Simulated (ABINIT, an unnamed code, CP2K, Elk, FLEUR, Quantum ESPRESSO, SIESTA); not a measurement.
**Code comparison for CaBr2 (Pnnm, 6 atoms in the cell)**

Self-consistent single point.

```
CELL_PARAMETERS angstrom
      6.65497     0.00000     0.00000
      0.00000     6.90553     0.00000
      0.00000     0.00000     4.36577
ATOMIC_POSITIONS crystal
  Ca 0.00000 0.00000 0.00000
  Ca 0.50000 0.50000 0.50000
  Br 0.27545 0.32747 0.00000
  Br 0.72455 0.67253 0.00000
  Br 0.77545 0.17253 0.50000
  Br 0.22455 0.82747 0.50000
```

All programs got the same cell, k-point mesh and kind of occupations (some realise fixed ones as a very narrow smearing) (in the unnamed code's words: kpoints.mp_grid.grid = 2 2 3; scf.occupations.method = fixed); potentials, basis and cutoffs are each program's usual ones.

```json
[
 {"code": "ABINIT", "model": "PBEsol, norm-conserving pseudopotentials (PseudoDojo nc-sr-04 PBEsol standard)", "pressure (GPa)": "-0.96", "largest force (eV/Å)": "0.058", "gap on the mesh (eV)": "4.457", "cutoff": "68 Ry"},
 {"code": "Elk", "model": "PBEsol, all-electron FP-LAPW, Elk's shipped species files, LAPW+lo basis", "pressure (GPa)": "–", "largest force (eV/Å)": "–", "gap on the mesh (eV)": "4.454", "cutoff": "rgkmax 7.5"},
 {"code": "SIESTA", "model": "GGA PBEsol, numerical atomic orbitals TZP, PseudoDojo PBEsol standard norm-conserving potentials (rewritten from UPF to PSML)", "pressure (GPa)": "1.63", "largest force (eV/Å)": "0.109", "gap on the mesh (eV)": "4.171", "cutoff": "grid 300 Ry"},
 {"code": "CP2K", "model": "PBEsol, GPW, DZVP-MOLOPT-SR-GTH basis, GTH-PBE potentials (GTH_POTENTIALS)", "pressure (GPa)": "-0.41", "largest force (eV/Å)": "0.050", "gap on the mesh (eV)": "4.370", "cutoff": "grid 500 Ry"},
 {"code": "FLEUR", "model": "PBEsol, all-electron FLAPW (FLEUR), scalar-relativistic valence", "pressure (GPa)": "–", "largest force (eV/Å)": "–", "gap on the mesh (eV)": "4.460", "cutoff": "Kmax 3.9 1/bohr"},
 {"code": "unnamed code", "model": "PBEsol, PAW files made with PBE", "pressure (GPa)": "-0.94", "largest force (eV/Å)": "0.057", "gap on the mesh (eV)": "4.459", "cutoff": "default"},
 {"code": "Quantum ESPRESSO", "model": "PBEsol, GBRV 1.5 ultrasoft (PBESOL) pseudopotentials", "pressure (GPa)": "-0.95", "largest force (eV/Å)": "0.058", "gap on the mesh (eV)": "4.457", "cutoff": "40 Ry"}
]
```

A dash marks a value that a program does not give, or that is left out as unsure.

Gaps are read on the mesh.

The spread over the programs that give each value: pressure within 2.59 GPa; largest force within 0.059 eV/Å; gap on the mesh within 0.289 eV.

The starting cell comes from a database of computed structures (which also holds hypothetical and non-ambient phases and stackings), without a prior relaxation at this level.

Why do the programs differ, and what cannot be compared?

Differences of this kind can come from the potentials, where these differ, and from what each basis and cutoff leave unconverged. The zero of total energies and Fermi levels follows the potentials and each program's conventions, so they are not compared here. SIESTA and CP2K use small atom-centred bases, whose incompleteness enters pressures, forces and empty levels differently from a plane-wave cutoff. Elk and FLEUR treat all electrons, but the usual bases taken here (sphere radii, linearisation, local orbitals, empty states) were not tested for convergence, so the values are no reference for the others. The unnamed code's pressure is given at a fixed set of plane waves, as the other plane-wave codes print theirs. In the pressure, SIESTA (by 2.57) lies more than 1 GPa from the median of the plane-wave programs. In the gap, SIESTA (by 0.286) lies more than 0.12 eV from the median of the plane-wave programs. In the force vectors, SIESTA (by 0.138) lies more than 0.08 eV/Å from the median of the plane-wave programs.

Left out of this page: GPAW (failed or unconverged).

The unnamed code is an electronic-structure program.

Keys are those of the unnamed code.
